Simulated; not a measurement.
The reference is InSb in the zinc blende structure (space group F-43m, No. 216; a = 6.520 Å). Axes: x, y, z lie along the cube axes.

Structures relaxed with PBEsol (plane waves to 420 eV, PAW, without spin-orbit coupling), earlier PAW set.

Base:

Simulated powder pattern, Cu Kα1, λ = 1.54056 Å (kinematic, ideal powder, no thermal factors, no anomalous dispersion; the 14 strongest lines at most, above 2 %, up to 2θ = 90°):

```json
[
 {"2θ (°)": "23.62", "I/Imax (%)": "100", "hkl": "(111)"},
 {"2θ (°)": "39.04", "I/Imax (%)": "80", "hkl": "(220)"},
 {"2θ (°)": "46.14", "I/Imax (%)": "49", "hkl": "(311)"},
 {"2θ (°)": "56.40", "I/Imax (%)": "13", "hkl": "(400)"},
 {"2θ (°)": "61.99", "I/Imax (%)": "20", "hkl": "(331)"},
 {"2θ (°)": "70.73", "I/Imax (%)": "27", "hkl": "(422)"},
 {"2θ (°)": "75.74", "I/Imax (%)": "15", "hkl": "(511)"},
 {"2θ (°)": "83.88", "I/Imax (%)": "8.4", "hkl": "(440)"},
 {"2θ (°)": "88.69", "I/Imax (%)": "15", "hkl": "(531)"}
]
```

The change: strain tensor (xx, yy, zz, yz, xz, xy) = (−1.08, −2.09, +0.26, +2.08, +0.79, −1.07) %; the atoms relax in the strained cell.

After the change:

Simulated powder pattern, Cu Kα1, λ = 1.54056 Å (kinematic, ideal powder, no thermal factors, no anomalous dispersion; the 14 strongest lines at most, above 2 %, up to 2θ = 90°):

| 2θ (°) | I/Imax (%) | hkl |
|---|---|---|
| 23.48 | 96 | (1 1 -1) |
| 23.58 | 96 | (1 -1 1) |
| 23.90 | 98 | (-1 1 1) |
| 24.51 | 100 | (111) |
| 38.59 | 55 | (0 2 -2) |
| 38.90 | 54 | (2 -2 0) |
| 39.26 | 52 | (2 0 -2) |
| 39.57 | 51 | (220) |
| 40.18 | 49 | (202) |
| 40.32 | 49 | (022) |
| 45.76 | 19 | (1 3 -1) |
| 46.40 | 19 | (3 1 -1) |
| 46.57 | 18 | (3 -1 1) |
| 56.29 | 18 | (040) |

The indices after the change refer to the base's conventional cell in a turned setting, with a, b and c along x, −z and y (so (040) here is the plane normal to z); one index is shown for lines that coincide. The space group is now P1 (No. 1).

No phonon test of stability was made. The final runs are not spin-polarised.

The program is a first-principles code.
